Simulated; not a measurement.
BN (I-4m2), PBE, rigid bands: Condition of this run: biaxial stress in (001) of -9 GPa (compression positive) (the target of the relaxation). band gap 4.19 eV, N_c = 7.40e18 cm⁻³ and N_v = 1.56e19 cm⁻³ at 300 K, conductivity masses along y (a = (0.00, 1.82, 1.79) Å; b = (1.82, 0.00, 1.79) Å; c = (1.82, 1.82, 0.00) Å) of 0.308 mₑ (electrons) and 0.684 mₑ (holes). Take k_BT = 0.02585 eV.

Problem. What thermal injection velocity √(2k_BT/πm) limits a ballistic channel along the direction named?

Solution. 9.69e6 cm/s for electrons and 6.51e6 cm/s for holes, a ratio of √(m_h/m_e) = 1.49, for dilute carriers.

Problem. Find the intrinsic carrier density and the intrinsic Fermi level.

Solution. n_i = √(N_c N_v) exp(−E_g/2k_BT) = 1.07e19 × exp(−81.04) = 6.9e-17 cm⁻³. The level lies (k_BT/2) ln(N_v/N_c) = 10 meV from mid-gap (positive towards the conduction band). Each 0.1 eV added to the gap lowers n_i by a factor of 6.9.

Problem. A film of it is 8 nm thick, with its normal along the direction named. Estimate the confinement energies in an infinite well.

Solution. ħ²π²/(2m t²) = 0.376 eV·nm²/(m/mₑ × t²) gives 19.1 meV for electrons and 8.59 meV for holes, so the gap would widen to about 4.22 eV. Finite barriers and nonparabolic bands lower this, and with several valleys or bands the heaviest mass along the normal sets the lowest level, not this average.

Rigid, parabolic bands with the computed gap; masses take one relaxation time for all states. Spin-orbit coupling is left out. Geometry: cell and atoms relaxed with PBEsol.
